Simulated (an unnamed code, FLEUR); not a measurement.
A FLEUR input for a self-consistent single point of Be (P6_3/mmc, 4 atoms in the cell) (DFT, PBE, all-electron FLAPW (FLEUR), scalar-relativistic valence):

Input of the input generator:

```
Be crystal
&input film=f /
2.2751131995 0.0000002037 0.0000000000
-1.1375567762 1.9703057254 0.0000000000
0.0000000000 0.0000000000 7.3201910000
1.8897261246
1.0 1.0 1.0

4
4 0.0000000000 0.0000000000 -0.0000000000
4 0.0000000000 0.0000000000 0.5000000000
4 0.3333333333 0.6666666667 0.2500000000
4 0.6666666667 0.3333333333 0.7500000000

&comp jspins=1 /
&kpt div1=16 div2=16 div3=5 gamma=t /
&end /
```

```xml
<?xml version="1.0" encoding="UTF-8" standalone="no"?>
<fleurInput fleurInputVersion="0.39">
   <comment>
      Be crystal                                                                                          
   </comment>
   <calculationSetup>
      <cutoffs Kmax="4.0" Gmax="16.0" GmaxXC="16.0" numbands="0"/>
      <scfLoop itmax="100" minDistance="0.00001" maxIterBroyd="99" imix="Anderson" alpha="0.05" precondParam="0.0" spinf="2.0"/>
      <coreElectrons ctail="T" frcor="F" kcrel="0" coretail_lmax="0"/>
      <xcFunctional name="pbe" relativisticCorrections="F"/>
      <magnetism jspins="1"/>
      <soc l_soc="F" theta="0.0" phi="0.0" spav="F"/>
      <expertModes spex="0" secvar="F"/>
      <geometryOptimization l_f="T" forcealpha="1.0" forcemix="BFGS" epsdisp="0.00001" epsforce="0.00001"/>
      <ldaU l_linMix="F" mixParam="0.05" spinf="1.0"/>
   </calculationSetup>
   <cell>
      <bzIntegration valenceElectrons="8.0" mode="gauss" fermiSmearingEnergy="0.00999582">
         <kPointListSelection listName="default-1"/>
         <!-- k-points included here -->
         <xi:include xmlns:xi="http://www.w3.org/2001/XInclude" href="kpts.xml"> </xi:include>
      </bzIntegration>
      <!-- symmetry operations included here -->
      <xi:include xmlns:xi="http://www.w3.org/2001/XInclude" href="sym.xml"> </xi:include>
      <bulkLattice scale="1.0">
         <bravaisMatrix>
            <row-1>    4.2993408495174412     0.0000003849372116     0.0000000000000000</row-1>
            <row-2>   -2.1496707582008954     3.7233382027373336     0.0000000000000000</row-2>
            <row-3>    0.0000000000000000     0.0000000000000000    13.8331561697617982</row-3>
         </bravaisMatrix>
      </bulkLattice>
   </cell>
   <atomSpecies>
      <species name="Beryllium (Be)" element="Be" atomicNumber="4">
         <mtSphere radius="2.03" gridPoints="701" logIncrement="0.015"/>
         <atomicCutoffs lmax="8" lnonsphr="6"/>
         <electronConfig flipSpins="F">
            <coreConfig>(1s1/2)</coreConfig>
            <valenceConfig>(2s1/2)</valenceConfig>
         </electronConfig>
         <energyParameters s="2" p="2" d="3" f="4"/>
      </species>
   </atomSpecies>
   <atomGroups>
      <atomGroup species="Beryllium (Be)">
         <relPos label="                   1">.0000000000 .0000000000 .0000000000</relPos>
         <relPos label="                   2">.0000000000 .0000000000 1.000/2.000</relPos>
         <force calculate="T" relaxXYZ="TTT"/>
      </atomGroup>
      <atomGroup species="Beryllium (Be)">
         <relPos label="                   3">1.000/3.000 -1.000/3.000 1.000/4.000</relPos>
         <relPos label="                   4">-1.000/3.000 1.000/3.000 -1.000/4.000</relPos>
         <force calculate="T" relaxXYZ="TTT"/>
      </atomGroup>
   </atomGroups>
   <output dos="F" band="F" slice="F">
      <checks vchk="F" cdinf="F"/>
      <bandDOS minEnergy="-.5*Htr" maxEnergy="0.5*Htr" sigma="0.015" storeEVData="T"/>
      <vacuumDOS vacdos="F" integ="F" star="F" nstars="0" locx1="0.0" locy1="0.0" locx2="0.0" locy2="0.0" nstm="0" tworkf="0.0"/>
      <unfoldingBand unfoldBand="F" supercellX="1" supercellY="1" supercellZ="1"/>
      <plotting iplot="0" polar="F">
         <plot TwoD="T" vec1="  1.0  0.0  0.0" vec2="  0.0  1.0  0.0" vec3="  0.0  0.0  1.0" zero="  0.0  0.0  0.0" file="plot"/>
      </plotting>
      <chargeDensitySlicing numkpt="0" minEigenval="0.0" maxEigenval="0.0" nnne="0" pallst="F"/>
      <specialOutput eonly="F"/>
      <magneticCircularDichroism mcd="F" energyLo="-10.0" energyUp="0.0"/>
   </output>
  <!-- We include the file relax.xml here to enable relaxations (see documentation) -->
  <xi:include xmlns:xi="http://www.w3.org/2001/XInclude" href="relax.xml"> <xi:fallback/> </xi:include>
</fleurInput>
```

Task: Give the unnamed-code input for the same structure, mesh, smearing and functional.

Result: This is the input that was run; spellings and numerical settings could be chosen otherwise.

Unnamed-code input:
```yaml
crystal:
  lattice:
    - [2.275113, 0.000000, 0.000000]
    - [-1.137557, 1.970306, 0.000000]
    - [0.000000, 0.000000, 7.320191]
  atoms:
    - { symbol: Be, position: [0.000000, 0.000000, 0.000000] }
    - { symbol: Be, position: [0.000000, 0.000000, 0.500000] }
    - { symbol: Be, position: [0.333333, 0.666667, 0.250000] }
    - { symbol: Be, position: [0.666667, 0.333333, 0.750000] }
kpoints:
  mp_grid: { grid: [16, 16, 5] }
hamiltonian:
  xc: pbe
  pseudopotentials: { paw: { folder: ./paw }, kind: paw }
scf:
  occupations: { method: gaussian, width: 0.02 Ry }
output:
  forces: true
  eigenvalues: true
  stress: true
```

Basis settings and potentials, where a program has them, do not carry over. This input uses DFT, PBE, plane waves, PAW files. The width in Ry is rounded to four decimals.

The starting cell was generated: these elements placed on a structure prototype, without a prior relaxation; it need not be a known phase or ordering of this composition. Its lattice was rescaled by a random factor within 2.5 % of one. For this run, on top of that: lattice scaled by 0.98.
